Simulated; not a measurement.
## Quick settings and what they miss: the (001) slab of Sr (cut from a parent of space group no. 225; 4 atoms in the cell)

Self-consistent single point.

```yaml
crystal:
  lattice:
    - [4.38283, 0.00000, 0.00000]
    - [-4.38283, 4.38283, 0.00000]
    - [0.00000, 0.00000, 25.10080]
  atoms:
    - { symbol: Sr, position: [0.00000, 0.00000, 0.43957] }
    - { symbol: Sr, position: [0.00000, 0.50000, 0.31872] }
    - { symbol: Sr, position: [0.00000, 0.00000, 0.68129] }
    - { symbol: Sr, position: [0.00000, 0.50000, 0.56043] }
```

Computed with PBE, PAW files (plane waves).

Base settings: basis.ecutwfc = 420 eV; kpoints.mp_grid.grid = 9 9 1; hamiltonian.xc = pbe; hamiltonian.pseudopotentials = {kind: paw} (an earlier, softer set of the program's PAW files); scf.occupations.method = methfessel_paxton; scf.occupations.width = 0.1 eV; efield.axis = 3; efield.dipole_correction = true.

Tight run (finer mesh or higher cutoff; not a proven limit): basis.ecutwfc: 420 eV → 590 eV; kpoints.mp_grid.grid: 9 9 1 → 13 13 1; scf.convergence.dr2_threshold: default (1e-07 eV) → 1e-09 eV. It gave Fermi level (on the code's own zero) 1.08 eV; largest force (vector length) 0.117 eV/Å.

Quick runs, as changes from the base:
- A: the base itself
- B: basis.ecutwfc: 420 eV → 295 eV; kpoints.mp_grid.grid: 9 9 1 → 8 8 1
- C: kpoints.mp_grid.grid: 9 9 1 → 4 4 1; hamiltonian.xc: pbe → lda [LDA (PW92)]
- D: basis.ecutwfc: 420 eV → 210 eV; kpoints.mp_grid.grid: 9 9 1 → 8 8 1; scf.occupations.method: methfessel_paxton → cold; scf.occupations.width: 0.1 eV → 0.2 eV
- E: basis.ecutwfc: 420 eV → 335 eV; kpoints.mp_grid.grid: 9 9 1 → 6 6 1; scf.occupations.method: methfessel_paxton → fermi_dirac; scf.occupations.width: 0.1 eV → 0.5 eV
- F: basis.ecutwfc: 420 eV → 250 eV; kpoints.mp_grid.grid: 9 9 1 → 3 3 1; scf.occupations.method: methfessel_paxton → cold; scf.occupations.width: 0.1 eV → 0.5 eV; scf.convergence.dr2_threshold: default (1e-07 eV) → 0.0001 eV

Energies are extrapolated to zero smearing width, which holds to low order in the width alone.

Dashes: energy of C, another energy zero.

† marks runs with another functional, U, potentials or spin treatment: their distance from the tight run is not a convergence error alone.

The count of work is k-points × plane waves × bands × iterations; it is no time. 

The starting cell comes from a database of computed structures (which also holds hypothetical and non-ambient phases and stackings), without a prior relaxation at this level. The slab is cut from that crystal, and its faces are unrelaxed. Its lattice was rescaled in the plane by a random factor within 2.5 % of one.

| run | energy less tight (meV/atom) | largest miss in a force vector (eV/Å) | count of work / tight |
|---|---|---|---|
| A | 3.5 | 0.005 | 0.27 |
| B | 0.5 | 0.020 | 0.19 |
| C† | – | 0.143 | 0.086 |
| D | 174.3 | 0.011 | 0.095 |
| E | -15.9 | 0.039 | 0.18 |
| F | 56.0 | 0.072 | 0.015 |

Among the runs at the tight run's level, the energy misses run from 0.5 to 174.3 meV/atom.

Keys are those of the program.
